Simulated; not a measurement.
System: wurtzite ZnTe (metastable phase). Method: RPBE (PAW).

Numerical settings: plane-wave cutoff 520 eV, 12×12×6 k mesh (along the axes of the cell as run), Fermi–Dirac smearing 0.01 eV, scalar-relativistic PAW data made under PBE.

Energies at three volumes about the minimum:

```tsv
V (Å³/atom)	E − E_lowest (meV/atom)
30.147	1.51
30.762	0.00
31.378	1.38
```

Task: Fit a parabola by hand: where is the minimum, and what is the bulk modulus?

Result: Slopes: (0.00 − 1.51)/(30.762 − 30.147) = -2.455 and (1.38 − 0.00)/(31.378 − 30.762) = 2.240 meV/Å³. Curvature E″ = 2 × (2.240 − (-2.455))/(31.378 − 30.147) = 7.628 meV/Å⁶. From the middle of the first interval, the slope vanishes at V0 = 30.4545 − (-2.455)/7.628 = 30.776 Å³/atom. B = V0 E″ = 30.776 × 7.628 meV/Å³ × 0.1602 GPa per meV/Å³ = 37.6 GPa. The full Birch–Murnaghan fit to all volumes gives V0 = 30.765 Å³/atom and B0 = 37.6 GPa.

Shape and atoms are relaxed at each volume.

Note: the cell is over a tenth larger than the published one: the level's own overestimate first of all, though another phase or state, or a fault of the published cell, is possible; the bulk modulus comes from volumes at which shape and atoms were relaxed.

The program is a code for electronic structure.
